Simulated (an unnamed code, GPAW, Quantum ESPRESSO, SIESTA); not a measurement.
**Code comparison for KMg6Cd (Amm2, 8 atoms in the cell)**

Self-consistent single point.

```
CELL_PARAMETERS angstrom
      5.28674     0.00000     0.00000
      0.00000     3.36043     5.74281
      0.00000    -3.36043     5.74281
ATOMIC_POSITIONS crystal
  K  0.00000 0.83158 0.83158
  Mg 0.00000 0.33561 0.82843
  Mg 0.00000 0.82843 0.33561
  Mg 0.00000 0.33673 0.33673
  Mg 0.50000 0.18714 0.65690
  Mg 0.50000 0.65690 0.18714
  Mg 0.50000 0.16693 0.16693
  Cd 0.50000 0.65669 0.65669
```

Shared settings, as the unnamed code writes them: kpoints.mp_grid.grid = 4 4 4; scf.occupations.method = gaussian; scf.occupations.width = 0.05 eV. Potentials and cutoffs stand in the table.

```tsv
code	model	pressure (GPa)	largest force (eV/Å)	cutoff
Quantum ESPRESSO	PBEsol, GBRV 1.5 ultrasoft (PBESOL) pseudopotentials	-0.64	0.100	40 Ry
GPAW	PBEsol, GPAW PAW datasets PBEsol (made by gpaw-setup)	-0.45	0.105	850 eV
unnamed code	PBEsol, PAW files made with PBE	-0.40	0.100	420 eV
SIESTA	GGA PBEsol, numerical atomic orbitals DZP, PseudoDojo PBEsol standard norm-conserving potentials (rewritten from UPF to PSML)	1.94	0.105	grid 350 Ry
```

Size of the force on each atom (eV/Å): Sizes of forces hide their directions.

| code | K1 | Mg2 | Mg3 | Mg4 | Mg5 | Mg6 | Mg7 | Cd8 |
|---|---|---|---|---|---|---|---|---|
| Quantum ESPRESSO | 0.037 | 0.043 | 0.043 | 0.030 | 0.066 | 0.066 | 0.011 | 0.100 |
| GPAW | 0.040 | 0.049 | 0.049 | 0.031 | 0.068 | 0.068 | 0.011 | 0.105 |
| unnamed code | 0.037 | 0.043 | 0.043 | 0.030 | 0.067 | 0.067 | 0.011 | 0.100 |
| SIESTA | 0.088 | 0.105 | 0.105 | 0.040 | 0.043 | 0.043 | 0.032 | 0.011 |

The spread over the programs that give each value: pressure within 2.58 GPa; largest force within 0.005 eV/Å.

SIESTA uses small atom-centred bases, whose incompleteness enters pressures, forces and empty levels differently from a plane-wave cutoff. The unnamed code's pressure is given at a fixed set of plane waves, as the other plane-wave codes print theirs. In the pressure, SIESTA (by 2.39) lies more than 1 GPa from the median of the plane-wave programs. In the force vectors, SIESTA (by 0.111) lies more than 0.08 eV/Å from the median of the plane-wave programs.

On the base mesh (4 3 3) the same programs gave: the unnamed code pressure -0.30 GPa; Quantum ESPRESSO pressure -0.54 GPa; GPAW pressure -0.35 GPa; SIESTA pressure 2.23 GPa.

The starting cell comes from a database of computed structures (which also holds hypothetical and non-ambient phases and stackings), without a prior relaxation at this level. Its lattice was rescaled by a random factor within 2.5 % of one.

Left out of this page: CP2K (on another mesh).

Keys are those of the unnamed code.
